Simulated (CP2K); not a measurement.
Band structure of TiB2 (P1, 3 atoms in the cell).

```
CELL_PARAMETERS angstrom
      3.02593     0.00000     0.00000
     -1.51296     2.62053     0.00000
      0.00000     0.00000     3.22877
ATOMIC_POSITIONS crystal
  Ti 0.00766 0.00190 0.00025
  B  0.32625 0.66338 0.50323
  B  0.66609 0.33472 0.49652
```

Method: PBE, GPW, DZVP-MOLOPT-SR-GTH basis, GTH-PBE potentials (GTH_POTENTIALS) run with CP2K.

Settings: CUTOFF = 600 Ry; REL_CUTOFF = 40 Ry; SMEAR/METHOD = FERMI_DIRAC; ELECTRONIC_TEMPERATURE = 580.23 K; KPOINTS/SCHEME = MONKHORST-PACK 8 8 7; GAMMA_CENTERED = T; XC_FUNCTIONAL = PBE; Ti/BASIS_SET = DZVP-MOLOPT-SR-GTH-q12; Ti/POTENTIAL = GTH-PBE-q12; B/BASIS_SET = DZVP-MOLOPT-SR-GTH-q3; B/POTENTIAL = GTH-PBE-q3; METHOD = GPW; EPS_DEFAULT = 1e-10; EXTRAPOLATION = USE_GUESS.

The starting cell comes from a database of computed structures (which also holds hypothetical and non-ambient phases and stackings), without a prior relaxation at this level. Its atoms were displaced at random from the sites of space group no. 191. Spin polarisation is off. Values carry the incompleteness of an atom-centred basis.

Levels in eV from the Fermi level, bands 6 to 11:
| point | 6 | 7 | 8 | 9 | 10 | 11 |
|---|---|---|---|---|---|---|
| Γ | -2.76 | -2.62 | -2.43 | -2.18 | 1.83 | 1.85 |
| M | -9.28 | -3.33 | -3.28 | -2.32 | 1.26 | 2.68 |
| K | -8.36 | -7.44 | -2.01 | -1.92 | 1.32 | 1.34 |
| A | -7.68 | -0.82 | -0.60 | -0.25 | -0.16 | 0.38 |
| L | -7.70 | -4.72 | -3.92 | -3.18 | 2.40 | 2.86 |
| H | -8.62 | -5.83 | -3.27 | -3.21 | 2.43 | 4.16 |

Bands cross the Fermi level along this path, so the cell is metallic at this level.

Higher empty bands are left out: an atom-centred basis made for the valence describes them poorly.
